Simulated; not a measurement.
BP under a change: biaxial strain −2.50 %, plane normal [001], relaxed out of plane

Consider BP in the zinc blende structure (space group F-43m, No. 216; a = 4.548 Å). Axes: x, y, z lie along the cube axes.

The change: compressive biaxial strain of 2.50 % in the plane normal to [001], as in epitaxy on a mismatched substrate; the out-of-plane cell vector and the atoms relax.

The values are results of DFT with PBE, PAW potentials and a 420 eV plane-wave cutoff, no spin-orbit coupling, not measurements. k-mesh 12×12×12 (Γ-centred); smearing 0.05 eV (Fermi–Dirac).

The volume per atom falls by 0.46 Å³, from 11.76 Å³ to 11.30 Å³ and the space group changes from F-43m (No. 216) to I-4m2 (No. 119). The shortest interatomic distance falls by 0.025 Å to 1.944 Å and the energy increases by 18 meV/atom. The pressure (mean of the normal stresses, compression positive) increases by 6.938 GPa (0.01 GPa → 6.94 GPa) and the band gap decreases by 0.33 eV to 0.92 eV (an upper bound: an edge found on the path is not a true extremum; the changed cell). The out-of-plane strain comes out as +1.08 % and the ratio −ε⊥/ε∥ comes out as 0.43. The mean in-plane stress (compression positive) comes out as +10.4 GPa.

Whether these cells are dynamically stable was not tested.
